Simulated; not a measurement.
## Several settings converged on Sr2Mg (I4mm, 3 atoms in the cell)

```yaml
crystal:
  lattice:
    - [-2.12880, 2.12880, 7.28373]
    - [2.12880, -2.12880, 7.28373]
    - [2.12880, 2.12880, -7.28373]
  atoms:
    - { symbol: Sr, position: [0.36146, 0.36146, 0.00000] }
    - { symbol: Sr, position: [0.64197, 0.64197, 0.00000] }
    - { symbol: Mg, position: [0.00000, 0.00000, 0.00000] }
```

Base method: PBEsol, default PAW files made with PBE (plane waves).

Base settings: basis.ecutwfc = 30.9 Ry; kpoints.mp_grid.grid = 7 7 7; hamiltonian.xc = pbesol; hamiltonian.pseudopotentials = {kind: paw} (the program's default PAW files); scf.occupations.method = gaussian; scf.occupations.width = 0.0073 Ry.

The count of work is k-points × plane waves × bands × iterations; it is no time. Core times come from one kind of shared machine, to one figure; runs under 30 s give none.

**The cutoff for other potential files**

Level: DFT, PBEsol, plane waves, harder PAW files (source: dft) made with PBE.

In this ladder: hamiltonian.pseudopotentials = {kind: paw, source: dft}.

The mesh stays at the base's, so the ladder's end is converged at best in this setting alone.

The first pressure column holds the program's estimate of the finite-basis (Pulay) stress, which hides part of the cutoff error; the other is without it.

Only quantities that move along the ladder and can be compared are tabulated.

```csv
basis.ecutwfc,free energy less the last step's (meV/atom),pressure (GPa),pressure without the Pulay estimate (GPa),largest difference of a force vector from the last step's (eV/Å),count of work / last
20.6 Ry,3209.35,-1.16,-61.24,0.011,0.11
25 Ry,619.65,-1.04,-15.13,0.003,0.12
32 Ry,40.71,-1.00,-2.30,0.001,0.18
38.6 Ry,2.28,-1.00,-1.09,0.000,0.27
45.6 Ry,0.44,-1.00,-1.00,0.000,0.35
54.8 Ry,0.26,-1.00,-1.00,0.000,0.46
68.4 Ry,0.11,-1.00,-1.00,0.000,0.65
91.1 Ry,0.00,-1.00,-1.00,0.000,1.0
```

Coarsest basis.ecutwfc that holds the free energy within 1 meV/atom of the last step, with all finer ones: 45.6 Ry, at 0.35 of the last step's count of work; the step before is off by 2.3 meV/atom.

Coarsest basis.ecutwfc that holds the pressure within 0.05 GPa of the last step, with all finer ones: 25 Ry, at 0.12 of the last step's count of work; the step before is off by 0.16 GPa.

Coarsest basis.ecutwfc that holds the forces within 0.005 eV/Å of the last step, with all finer ones: 25 Ry, at 0.12 of the last step's count of work; the step before is off by 0.011 eV/Å.

At the lowest cutoff the pressure without the Pulay estimate lies 60.2 GPa under the last step's, the usual sign of Pulay stress in an incomplete plane-wave basis.

**The relaxed cell against the cutoff**

On Sr2Mg (I4/mmm, 3 atoms in the cell): atoms on their sites.

In this ladder: relax = cell and atoms.

The mesh stays at the base's, so the ladder's end is converged at best in this setting alone.

Only quantities that move along the ladder and can be compared are tabulated.

```tsv
basis.ecutwfc	relaxed volume (Å³/atom)	relaxation steps	core time / last (rough)
15.4 Ry	40.992	18	0.4
18.4 Ry	41.038	12	–
21.7 Ry	41.079	7	–
26.1 Ry	41.026	7	0.4
30.9 Ry	40.996	7	0.5
37.1 Ry	40.994	7	0.6
46.3 Ry	41.009	6	0.7
61.7 Ry	41.009	6	1
```

Coarsest basis.ecutwfc that holds the relaxed volume within 0.041 Å³/atom of the last step, with all finer ones: 26.1 Ry, at about 0.4 of the last step's time; the step before is off by 0.070 Å³/atom.

On the base run: the starting cell comes from a database of computed structures (which also holds hypothetical and non-ambient phases and stackings), without a prior relaxation at this level. Its lattice was rescaled by up to half a per cent. One atom was moved a little off its site on purpose.

Keys are those of the program.
